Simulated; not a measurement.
**Ni: point defects**

Consider an 8-atom supercell of Ni in the fcc (Cu type) structure (space group Fm-3m, No. 225; a = 3.4628 Å; ferromagnetic) at its relaxed geometry.

One neutral defect a cell, atoms relaxed at fixed cell.

Level of theory: PBEsol, PAW, cutoff 420 eV, without spin-orbit coupling.

```csv
case,largest displacement of a host atom from its site in the perfect cell,pressure
perfect supercell,–,0.0 GPa
"Ni interstitial (started 1.47 Å from the nearest host atom, relaxed to the octahedral site)",0.21 Å,75.4 GPa
"Ni vacancy, symmetric start",0.00 Å,-8.1 GPa
"Hg on a Ni site, symmetric start",0.00 Å,27.5 GPa
```

All cells were started ferromagnetic, which is nickel's real order. In so small a cell the defect repeats every few ångströms: this is an ordered compound, not a dilute defect. The 0.00 Å for the vacancy and for Hg are forced by symmetry: each host atom lies midway between two copies of the defect and can't move towards either. In a larger cell the neighbours would relax.
